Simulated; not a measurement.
## Step by step: energy of one form of BN over another

We look at the energy of one form of BN over another. The value is E(A) − E(B), in meV per atom.

A: BN (zinc blende, F-43m), 2 atoms in the cell. Conventional cell: a = 3.6065 Å, b = 3.6065 Å, c = 3.6065 Å, α = 90.00°, β = 90.00°, γ = 90.00°.

B: BN (R3m), 2 atoms in the cell; this is a cell whose start was taken from, or built on, an entry of a structure database, and that this text hasn't matched to a measured one.
```xyz
2
Lattice="-1.2531 2.1704 0.0000 -2.5062 0.0000 0.0000 -1.2531 0.7235 3.2982" Properties=species:S:1:pos:R:3 pbc="T T T"
B     -1.2531     0.7235     3.2952
N     -3.7592     2.1704     3.2923
```

Setting: static, neutral cells (PAW) whose structures rest at the PBE+D3(BJ) level. The program runs with its default PAW set. Other levels take these structures. The lattices are those relaxed with PBE+D3(BJ), so at other levels the solids can be strained, which adds to the spread.

Total energies of the cells in eV, at zero smearing width. They compare only within one column; the weights balance every element.

```csv
cell,atoms,weight,PBE+D3(BJ),LDA
A: BN (zinc blende),2,+1,-542.69407,-526.46196
B: BN (R3m),2,−1,-542.68686,-526.34122
```

PBE+D3(BJ): (-542.69407) − (-542.68686) = -0.007 eV; dividing by 2 atoms gives -4 meV/atom.

LDA: (-526.46196) − (-526.34122) = -0.121 eV; dividing by 2 atoms gives -60 meV/atom.

What follows from the PBE+D3(BJ) value: Against the thermal energy at 300 K, k_BT = 25.9 meV, the difference of 3.6 meV per atom is 0.14 k_BT. To turn the order at 1000 K, where k_BT = 86.2 meV, the higher one would need 0.042 k_B per atom more entropy.
